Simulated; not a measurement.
Start of a relaxation of Cu(Ga,Al)Se2 alloy cell AlCu4Ga3Se8 (chalcopyrite start), prepared with a machine-learned potential:

```xyz
16
Lattice="5.6721 0.0000 0.0000 0.0000 5.6721 0.0000 0.0000 0.0000 11.2348" Properties=species:S:1:pos:R:3 pbc="T T T"
Cu     0.0000     0.0000    -0.0003
Cu     2.8361     2.8361     5.6177
Cu     0.0000     2.8361     2.8087
Cu     2.8361     0.0000     8.4261
Ga     0.0000     0.0000     5.6194
Ga     2.8361     2.8361    -0.0020
Ga     2.8360     0.0000     2.8087
Al     0.0000     2.8361     8.4261
Se     1.4559     1.4257     7.0293
Se     4.3050     4.2515     1.4028
Se     4.2618     1.3802     9.8229
Se     1.4154     4.2031     4.2146
Se     1.3671     1.4206     1.4028
Se     4.2162     4.2464     7.0293
Se     4.2567     1.4690     4.2146
Se     1.4103     4.2919     9.8229
```

The numbers are results of PBE (plane waves to 420 eV, PAW), not measurements. Spin–orbit coupling is left out. Its k-point mesh 4×4×2, Fermi–Dirac width 0.01 eV.

Held fixed: nothing of the cell; free forces relaxed under 0.03 eV/Å.

What does it relax into, and how much energy is released?

The energy falls by 0.020 eV, and the end has space group P-4, which the start had and the run cannot lower.

```xyz
16
Lattice="5.6643 0.0000 0.0000 0.0000 5.6643 0.0000 0.0000 0.0000 11.2335" Properties=species:S:1:pos:R:3 pbc="T T T"
Cu     0.0000     0.0000    -0.0120
Cu     2.8322     2.8322     5.6287
Cu     0.0000     2.8322     2.8084
Cu     2.8322     0.0000     8.4251
Ga     0.0000     0.0000     5.6198
Ga     2.8322     2.8322    -0.0030
Ga     2.8322     0.0000     2.8084
Al     0.0000     2.8322     8.4251
Se     1.4283     1.4282     7.0405
Se     4.2833     4.2507     1.3992
Se     4.2604     1.4039     9.8098
Se     1.4185     4.2132     4.2175
Se     1.3811     1.4136     1.3992
Se     4.2361     4.2361     7.0405
Se     4.2458     1.4511     4.2175
Se     1.4039     4.2604     9.8098
```
